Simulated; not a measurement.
The parent structure is BeTe in the zinc blende structure (space group F-43m, No. 216; a = 5.6046 Å).

One thing is altered: the cell is scaled by 1.0263 in all directions; the atoms relax in the strained cell.

Levels (PAW, earlier PAW set): PBEsol (420 eV, no spin-orbit coupling); r2SCAN (500 eV, spin-orbit coupling left out); HSE06 (420 eV, scalar-relativistic without spin-orbit coupling); PBEsol+SOC (420 eV, noncollinear with spin-orbit coupling); HSE06+SOC (420 eV, spin-orbit coupling included).

One geometry, relaxed with PBEsol, under each level:

Notes on the quantities. hole mass: degenerate bands, along [100].

The valence-band top lists the three highest levels at Γ (Kramers pairs under SOC), from the VBM. The conduction levels under HSE06 and HSE06+SOC leave out L, so Γ need not be the next lowest after K and U.

```json
[
 {"level": "PBEsol", "band gap": "2.02 eV", "lowest conduction level above the VBM at special points": "X 2.02 eV; K 2.72 eV; U 2.72 eV; L 2.87 eV", "valence-band top at Γ": "0.00, 0.00, 0.00 eV", "electron mass": "1.6 mₑ along k, 0.26 mₑ across (at X)", "hole mass": "0.19, 0.38, 0.38 mₑ (at Γ)", "pressure": "-4.02 GPa"},
 {"level": "r2SCAN", "band gap": "___", "lowest conduction level above the VBM at special points": "___", "valence-band top at Γ": "–", "electron mass": "___", "hole mass": "___", "pressure": "___"},
 {"level": "HSE06", "band gap": "2.81 eV", "lowest conduction level above the VBM at special points": "X 2.81 eV; K 3.52 eV; U 3.52 eV; Γ 4.30 eV", "valence-band top at Γ": "–", "electron mass": "–", "hole mass": "–", "pressure": "–"},
 {"level": "PBEsol+SOC", "band gap": "1.72 eV", "lowest conduction level above the VBM at special points": "X 1.72 eV; K 2.42 eV; U 2.42 eV; L 2.58 eV", "valence-band top at Γ": "0.00, 0.00, -0.94 eV", "electron mass": "1.7 mₑ along k, 0.26 mₑ across (at X)", "hole mass": "0.20, 0.34 mₑ (at Γ)", "pressure": "-3.99 GPa"},
 {"level": "HSE06+SOC", "band gap": "___", "lowest conduction level above the VBM at special points": "___", "valence-band top at Γ": "___", "electron mass": "–", "hole mass": "–", "pressure": "–"}
]
```

Problem. Give the withheld r2SCAN and HSE06+SOC results.

Solution. 
- r2SCAN, band gap: 2.49 eV
- r2SCAN, lowest conduction level above the VBM at special points: X 2.49 eV; K 3.17 eV; U 3.17 eV; L 3.37 eV
- r2SCAN, electron mass: 2.7 mₑ along k, 0.26 mₑ across (at X)
- r2SCAN, hole mass: 0.20, 0.38, 0.38 mₑ (at Γ)
- r2SCAN, pressure: -2.68 GPa
- HSE06+SOC, band gap: 2.50 eV
- HSE06+SOC, lowest conduction level above the VBM at special points: X 2.50 eV; K 3.20 eV; U 3.20 eV; Γ 4.00 eV
- HSE06+SOC, valence-band top at Γ: 0.00, 0.00, -0.99 eV

Single points use the geometry relaxed with PBEsol. Their cutoffs differ, which shifts pressures a little. HSE06 gaps are upper bounds (no full band path). The spin-orbit shifts are approximate. Spin-orbit coupling, missing from the scalar runs, can matter with Te. Effective masses come from finite differences of ±0.01 Å⁻¹. Along k means along the line from Γ to the band edge. Whether these cells are dynamically stable was not tested.
